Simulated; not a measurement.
(CsPbBr3)2/(CsSnBr3)2 cubic perovskite (001) superlattice on CsPbBr3 (CsPbBr3 and CsSnBr3 held in this type, which need not be the stable form; untilted and non-polar, as the cell's symmetry holds it, where a distortion can lie lower)

A (001) superlattice of 2 unit cells of CsPbBr3 and 2 of CsSnBr3 (both in the cubic perovskite type), in-plane lattice that of CsPbBr3; the cell holds Cs4Br12Pb2Sn2 (CsPbBr3 and CsSnBr3 held in this type, which need not be the stable form; untilted and non-polar, as the cell's symmetry holds it, where a distortion can lie lower).

These are PBE (plane waves to 420 eV, PAW) values and carry that method's errors. Spin–orbit coupling is left out; with elements this heavy it can move edges by tenths of an eV. Its k-point mesh 5×5×2, Fermi–Dirac width 0.01 eV.

- period = 23.72 Å
- in-plane lattice vector = 6.000 Å
- strain of bulk CsSnBr3 held on this lattice, in plane and along the normal = +1.87 %, then -0.51 %
- PBE gap of the superlattice over the mesh and listed points off it = 1.07 eV

```
CELL_PARAMETERS angstrom
      6.00000     0.00000     0.00000
      0.00000     6.00000     0.00000
      0.00000     0.00000    23.72274
ATOMIC_POSITIONS crystal
  Cs 0.00000 0.00000 0.00039
  Br 0.50000 0.50000 0.00074
  Pb 0.50000 0.50000 0.12751
  Br 0.50000 0.00000 0.12739
  Br 0.00000 0.50000 0.12739
  Cs 0.00000 0.00000 0.25396
  Br 0.50000 0.50000 0.25396
  Pb 0.50000 0.50000 0.38041
  Br 0.50000 0.00000 0.38052
  Br 0.00000 0.50000 0.38052
  Cs 0.00000 0.00000 0.50752
  Br 0.50000 0.50000 0.50718
  Sn 0.50000 0.50000 0.63040
  Br 0.50000 0.00000 0.63043
  Br 0.00000 0.50000 0.63043
  Cs 0.00000 0.00000 0.75396
  Br 0.50000 0.50000 0.75396
  Sn 0.50000 0.50000 0.87751
  Br 0.50000 0.00000 0.87748
  Br 0.00000 0.50000 0.87748
```
